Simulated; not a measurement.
# SnO: response to strain

Base system: SnO in the litharge type structure (space group P4/nmm, No. 129; a = 3.836 Å, c = 4.757 Å; layered, stacked along the Cartesian z axis). Axes: x, y, z lie along a, b, c of the conventional cell.

Strains are applied to the cell and any free atomic positions relax; under biaxial strain the out-of-plane vector relaxes too; under stress the whole cell relaxes.

Computed with PBE-D3(BJ) (plane waves to 420 eV, PAW, without spin-orbit coupling), earlier PAW set.

```csv
variant,volume per atom,space group,band gap
base,17.50 Å³,P4/nmm (No. 129),zero
"biaxial strain −1.36 %, plane normal [001], relaxed out of plane",17.18 Å³,P4/nmm (No. 129),zero
isotropic strain +1.19 %,18.14 Å³,P4/nmm (No. 129),0.27 eV
"uniaxial stress, 1 GPa compression along x",…,Pmmn (No. 59),zero
```

Q: Complete the table.

A: 
- uniaxial stress, 1 GPa compression along x, volume per atom: 17.46 Å³

Stability under load was not tested beyond the relaxation. The final runs are not spin-polarised. A zero or small gap of SnO can be the functional's error rather than a property of the material.

The program is a first-principles code.
